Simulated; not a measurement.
S on the 1x1 (111) surface of fcc Rh, one in a 1x1 cell, energies for each (6.4 Å²). Energies are against ⅛ S8(g), without zero-point or thermal terms; each row is named by its start.

Method: PBE (plane waves to 420 eV, PAW).

**Question.** Which site binds most strongly?
A. top Rh
B. hollow Rh-Rh-Rh over Rh at depth 2.2 Å
C. hollow Rh-Rh-Rh over Rh at depth 4.4 Å

**Answer.** A, top Rh. Adsorption energies: top Rh -0.44 eV; hollow Rh-Rh-Rh over Rh at depth 4.4 Å -0.40 eV; hollow Rh-Rh-Rh over Rh at depth 2.2 Å -0.35 eV.
